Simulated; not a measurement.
The parent structure is PtS$_{2}$ in the CdI2 type structure (space group P-3m1, No. 164; a = 3.560 Å, c = 4.382 Å; layered; relaxed with 0.1 eV smearing).

Structures relaxed with PBEsol-D3(BJ) (plane waves to 420 eV, PAW, without spin-orbit coupling).

Base:

Simulated powder pattern, Cu Kα1, λ = 1.54056 Å (kinematic, ideal powder, no thermal factors, no anomalous dispersion; the 10 strongest lines at most, above 2 %, up to 2θ = 90°):

| 2θ (°) | I/Imax (%) | hkl |
|---|---|---|
| 20.25 | 53 | (001) |
| 28.94 | 51 | (100) |
| 35.58 | 100 | (011) |
| 51.10 | 43 | (102) |
| 51.29 | 27 | (110) |
| 55.70 | 23 | (111) |
| 63.98 | 18 | (201) |
| 71.39 | 11 | (103) |
| 75.32 | 14 | (022) |
| 86.33 | 17 | (121) |

After one change:

Simulated powder pattern, Cu Kα1, λ = 1.54056 Å (kinematic, ideal powder, no thermal factors, no anomalous dispersion; the 10 strongest lines at most, above 2 %, up to 2θ = 90°):

```json
[
 {"2θ (°)": "20.56", "I/Imax (%)": "51"},
 {"2θ (°)": "29.39", "I/Imax (%)": "51"},
 {"2θ (°)": "36.14", "I/Imax (%)": "100"},
 {"2θ (°)": "51.93", "I/Imax (%)": "42"},
 {"2θ (°)": "52.13", "I/Imax (%)": "27"},
 {"2θ (°)": "56.62", "I/Imax (%)": "22"},
 {"2θ (°)": "65.07", "I/Imax (%)": "18"},
 {"2θ (°)": "72.65", "I/Imax (%)": "11"},
 {"2θ (°)": "76.68", "I/Imax (%)": "14"},
 {"2θ (°)": "87.97", "I/Imax (%)": "17"}
]
```

Task: What was done to the base?
A. isotropic strain +2.50 %
B. isotropic strain −0.50 %
C. isotropic strain +1.50 %
D. isotropic strain −1.50 %

Result: D, isotropic strain −1.50 %. Its volume per atom is 15.32 Å³ against 16.03 Å³, and its space group is P-3m1 (No. 164).

No phonon test of stability was made. All final runs are without spin polarisation.

The program is a first-principles code.
